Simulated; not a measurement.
Start of a relaxation of a free zigzag chain of V atoms:

```xyz
2
Lattice="12.5000 0.0000 0.0000 0.0000 11.0000 0.0000 0.0000 0.0000 3.7400" Properties=species:S:1:pos:R:3 pbc="T T T"
V      5.6450     5.5000     0.0000
V      6.8550     5.5000     1.8700
```
Starting moments (μB, in the order of the record's atoms V V): 3.0 3.0.

Computed with PBE (plane waves to 420 eV, PAW). Mesh 1×1×82. Collinear spin, started with parallel moments. It repeats along c; a and b span vacuum. A hypothetical model. Fermi–Dirac width 0.02 eV. Atoms and the period are free.

Task: What does it relax into, and how much energy is released?

Result: The free energy falls by 2.106 eV a period. The starting moments are not kept: the run ends in a non-magnetic state. Antiparallel moments were not set in this run, and another magnetic state could lie lower.

```xyz
2
Lattice="12.5000 0.0000 0.0000 0.0000 11.0000 0.0000 0.0000 0.0000 2.5471" Properties=species:S:1:pos:R:3 pbc="T T T"
V      5.3909     5.5000     0.0000
V      7.1091     5.5000     1.2735
```
